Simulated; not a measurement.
Start from SrTe in the rock salt structure (space group Fm-3m, No. 225).

```
CELL_PARAMETERS angstrom
      0.00000     3.35950     3.35950
      3.35950     0.00000     3.35950
      3.35950     3.35950     0.00000
ATOMIC_POSITIONS crystal
  Sr 0.00000 0.00000 0.00000
  Te 0.50000 0.50000 0.50000
```

Cartesian axes are those of the cell as printed.

Level of theory: PBE, no SOC.

Base values:

The valence-band top at Γ comes out as 0.00, 0.00, 0.00 eV and the band gap is 1.78 eV.

It is then changed as follows: biaxial strain +4.22 %, plane normal [111], relaxed out of plane (Cartesian); in-plane vectors clamped, the third vector and the atoms free.

### Question
How does this affect the valence-band top at Γ?

### Answer
The valence-band top at Γ (three highest levels, from the VBM) changes from 0.00, 0.00, 0.00 eV to 0.00, -0.32, -0.32 eV.

### Question
What does the calculation give for the band gap after the change?

### Answer
The band gap decreases by 0.14 eV to 1.64 eV.

### Question
What does the calculation give for the hole mass after the change?

### Answer
The hole mass is 0.19 mₑ out of plane, 0.59 mₑ in plane (at Γ).

### Question
Predict the new in-plane stress.

### Answer
The mean in-plane stress (compression positive) is -2.1 GPa.

### Question
How does this affect the energy relative to the base?

### Answer
The energy goes up by 22 meV/atom.

With Te present, leaving out spin-orbit coupling can change the band edges. Effective masses come from finite differences of ±0.01 Å⁻¹. Stability against distortions was not tested.
